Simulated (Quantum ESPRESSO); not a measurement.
Worked example: self-consistent single point of YZr (P-6m2, 2 atoms in the cell) in Quantum ESPRESSO

Level of theory: PBEsol, SSSP 1.1.2 precision (PBE) pseudopotentials (plane waves; Quantum ESPRESSO).

This input was run:

```fortran
&CONTROL
 calculation = 'scf',
 prefix = 'run',
 outdir = './work',
 pseudo_dir = './',
 tprnfor = .true.,
 tstress = .true.,
/
&SYSTEM
 ibrav = 4,
 A = 3.42357985,
 C = 5.40259000,
 nat = 2,
 ntyp = 2,
 ecutwfc = 50,
 ecutrho = 400,
 occupations = 'smearing',
 smearing = 'mp',
 degauss = 0.0036749,
 input_dft = 'pbesol',
/
&ELECTRONS
 conv_thr = 1.0d-9,
/
ATOMIC_SPECIES
Y     88.9058  Y_pbe_v1.uspp.F.UPF
Zr    91.2240  Zr_pbe_v1.uspp.F.UPF
ATOMIC_POSITIONS {crystal}
Y     0.66666667    0.33333333    0.50000000
Zr    0.33333333    0.66666667    0.00000000
K_POINTS {automatic}
9 9 5  0 0 0
```

Output, abridged:

```
     G-vector sticks info
     --------------------
     sticks:   dense  smooth     PW     G-vecs:    dense   smooth      PW
     Sum        1159     583    163                50171    17763    2911

     bravais-lattice index     =            4
     lattice parameter (alat)  =       6.4696  a.u.
     unit-cell volume          =     370.0754 (a.u.)^3
     number of atoms/cell      =            2
     number of atomic types    =            2
     number of electrons       =        23.00
     number of Kohn-Sham states=           16
     kinetic-energy cutoff     =      50.0000  Ry
     charge density cutoff     =     400.0000  Ry
     scf convergence threshold =      1.0E-09
     mixing beta               =       0.7000
     number of iterations used =            8  plain     mixing
     Exchange-correlation= PBESOL
                           (   1   4  10   8   0   0   0)

     crystal axes: (cart. coord. in units of alat)
               a(1) = (   1.000000   0.000000   0.000000 )
               a(2) = (  -0.500000   0.866025   0.000000 )
               a(3) = (   0.000000   0.000000   1.578053 )

     reciprocal axes: (cart. coord. in units 2 pi/alat)
               b(1) = (  1.000000  0.577350 -0.000000 )
               b(2) = (  0.000000  1.154701  0.000000 )
               b(3) = (  0.000000 -0.000000  0.633692 )

     ./Y_pbe_v1.uspp.F.UPF
     Pseudo is Ultrasoft + core correction, Zval = 11.0
     Using radial grid of  885 points,  6 beta functions with:
     Q(r) pseudized with  6 coefficients,  rinner =    1.200   1.200   1.200
                                                       1.200   1.200

     ./Zr_pbe_v1.uspp.F.UPF
     Pseudo is Ultrasoft + core correction, Zval = 12.0
     Using radial grid of  887 points,  6 beta functions with:
     Q(r) pseudized with  6 coefficients,  rinner =    1.200   1.200   1.200
                                                       1.200   1.200

     atomic species   valence    mass     pseudopotential
     Y                11.00    88.90580     Y ( 1.00)
     Zr               12.00    91.22400     Zr( 1.00)

     12 Sym. Ops. (no inversion) found

   Cartesian axes

     site n.     atom                  positions (alat units)
         1        Y      tau(   1) = (   0.5000000   0.2886751   0.7890264  )
         2        Zr     tau(   2) = (  -0.0000000   0.5773503   0.0000000  )

     number of k points=    36  Methfessel-Paxton smearing, width (Ry)=  0.0037
                       cart. coord. in units 2pi/alat
        k(    1) = (   0.0000000   0.0000000   0.0000000), wk =   0.0049383
        k(    2) = (   0.0000000   0.0000000   0.1267385), wk =   0.0098765
        k(    3) = (   0.0000000   0.0000000   0.2534769), wk =   0.0098765
   [... 33 lines left out ...]

     Dense  grid:    50171 G-vectors     FFT dimensions: (  45,  45,  72)

     Smooth grid:    17763 G-vectors     FFT dimensions: (  30,  30,  45)

     Initial potential from superposition of free atoms

     starting charge      22.9934, renormalised to      23.0000

     negative rho (up, down):  1.019E-01 0.000E+00

     Self-consistent Calculation

     iteration #  1     ecut=    50.00 Ry     beta= 0.70
     Davidson diagonalization with overlap
     ethr =  1.00E-02,  avg # of iterations =  2.0

     Threshold (ethr) on eigenvalues was too large:
     Diagonalizing with lowered threshold

     Davidson diagonalization with overlap
     ethr =  1.24E-04,  avg # of iterations =  2.1

     negative rho (up, down):  1.022E-01 0.000E+00

     total energy              =    -186.26019892 Ry
     estimated scf accuracy    <       0.03445198 Ry

     iteration #  2     ecut=    50.00 Ry     beta= 0.70
     Davidson diagonalization with overlap
     ethr =  1.50E-04,  avg # of iterations =  3.8

     negative rho (up, down):  1.025E-01 0.000E+00

     total energy              =    -186.24712897 Ry
     estimated scf accuracy    <       0.07911006 Ry

     iteration #  3     ecut=    50.00 Ry     beta= 0.70
     Davidson diagonalization with overlap
     ethr =  1.50E-04,  avg # of iterations =  3.8

     negative rho (up, down):  1.030E-01 0.000E+00

     total energy              =    -186.26199520 Ry
     estimated scf accuracy    <       0.07514037 Ry

   [... 5 blocks of this kind left out ...]

     iteration #  9     ecut=    50.00 Ry     beta= 0.70
     Davidson diagonalization with overlap
     ethr =  2.98E-10,  avg # of iterations =  2.7

     negative rho (up, down):  1.031E-01 0.000E+00

     total energy              =    -186.26920168 Ry
     estimated scf accuracy    <       0.00000001 Ry

     iteration # 10     ecut=    50.00 Ry     beta= 0.70
     Davidson diagonalization with overlap
     ethr =  5.94E-11,  avg # of iterations =  2.8

     negative rho (up, down):  1.031E-01 0.000E+00

     End of self-consistent calculation

          k = 0.0000 0.0000 0.0000 (  2249 PWs)   bands (ev):

   -37.2535 -30.5591 -15.3884 -15.0733 -15.0733 -10.5946 -10.2823 -10.2823
     6.4978   9.2170  12.6565  12.6565  12.7513  13.1877  13.8360  13.9172

          k = 0.0000 0.0000 0.1267 (  2243 PWs)   bands (ev):

   -37.2534 -30.5595 -15.3798 -15.0732 -15.0732 -10.6132 -10.2826 -10.2826
     6.7946   9.1160  12.2699  12.5711  12.5711  13.0436  13.4363  13.4363

   [... 34 blocks of this kind left out ...]

     the Fermi energy is    11.5249 ev

!    total energy              =    -186.26920168 Ry
     estimated scf accuracy    <          4.6E-10 Ry
     smearing contrib. (-TS)   =      -0.00005913 Ry
     internal energy E=F+TS    =    -186.26914255 Ry

     The total energy is F=E-TS. E is the sum of the following terms:
     one-electron contribution =     -39.83349466 Ry
     hartree contribution      =      26.97620618 Ry
     xc contribution           =     -39.27355276 Ry
     ewald contribution        =    -134.13830132 Ry

     convergence has been achieved in  10 iterations

     negative rho (up, down):  1.031E-01 0.000E+00

     Forces acting on atoms (cartesian axes, Ry/au):

     atom    1 type  1   force =     0.00000000    0.00000000    0.00000000
     atom    2 type  2   force =    -0.00000000   -0.00000000    0.00000000

     Total force =     0.000000     Total SCF correction =     0.000000

     negative rho (up, down):  1.031E-01 0.000E+00
          total   stress  (Ry/bohr**3)                   (kbar)     P=      -29.66
  -0.00018590  -0.00000000  -0.00000000          -27.35       -0.00       -0.00
  -0.00000000  -0.00018590   0.00000000           -0.00      -27.35        0.00
  -0.00000000   0.00000000  -0.00023303           -0.00        0.00      -34.28

   JOB DONE.
```

The run converged in 10 iterations.

The starting cell comes from a database of computed structures (which also holds hypothetical and non-ambient phases and stackings), without a prior relaxation at this level.
